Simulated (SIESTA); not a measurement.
# A short convergence ladder for Sn (I4/mmm, 1 atom in the cell)

```xyz
1
Lattice="-2.0231 2.0231 1.6558 2.0231 -2.0231 1.6558 2.0231 2.0231 -1.6558" Properties=species:S:1:pos:R:3 pbc="T T T"
Sn     0.0000     0.0000     0.0000
```

Base method: LDA PW92, numerical atomic orbitals TZP, PseudoDojo LDA standard norm-conserving potentials (rewritten from UPF to PSML) run with SIESTA.

Base settings: XC.functional = LDA; XC.authors = PW92; potentials = PseudoDojo LDA standard; PAO.BasisSize = TZP; PAO.EnergyShift = 0.01 Ry; MeshCutoff = 400 Ry; kgrid.MonkhorstPack = 9 9 9; OccupationFunction = MP; OccupationMPOrder = 0; ElectronicTemperature = 0.1 eV.

Core times come from one kind of shared machine, to one figure; runs under 30 s give none.

**The size of a vacancy's supercell**

On Sn (I4/mmm, 2 atoms in the cell), and larger cells.

Steps: 2 x 1 x 1 supercell, one Sn atom taken out, nothing relaxed; 2 x 2 x 1 supercell, one Sn atom taken out, nothing relaxed; and so on, with the mesh thinned in proportion.

Only quantities that move along the ladder and can be compared are tabulated.

```csv
atoms,unrelaxed vacancy energy (eV),core time / last (rough)
2,1.053,–
4,0.999,0.2
8,1.048,0.4
12,0.956,0.6
18,0.898,1
```

Smallest size that holds the unrelaxed vacancy energy within 0.05 eV: not settled: the last two steps still differ by 0.059 eV, over half the tolerance, so the ladder does not show it.

On the base run: the starting cell comes from a database of computed structures (which also holds hypothetical and non-ambient phases and stackings), without a prior relaxation at this level. Its lattice was rescaled by up to half a per cent. Values carry the incompleteness of an atom-centred basis.
